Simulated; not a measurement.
Coverage and cell size: H on the (111) surface of fcc Ni, ferromagnetic, one adsorbate a cell (1x1, 2x1 and 2x2 cells), in each cell the lowest of the starts that converged. Energies against ½ H2(g), without dispersion, zero-point or thermal terms; small cells hold the layer to their symmetry. A negative adsorption energy means that the adsorbate is more stable on the surface than in its reference.

Calculation: PBE (plane waves to 420 eV, PAW).

```
area an adsorbate, end state  atoms  E_ads (eV)  height (Å)  Δ work function (eV)                      rough cost
----------------------------  -----  ----------  ----------  --------------------  ------------------------------
5 Å², bonded to 3 Ni              5       -0.55        0.86            (withheld)  around 13 core-minutes (rough)
11 Å², bonded to 3 Ni             9       -0.55        0.89                  0.04     very roughly 8 core-minutes
21 Å², bonded to 3 Ni            17       -0.56        0.91                  0.02    very roughly 12 core-minutes
```

### Question
Some entries are withheld; supply them.

### Answer

- 5 Å², bonded to 3 Ni, Δ work function (eV): -0.02
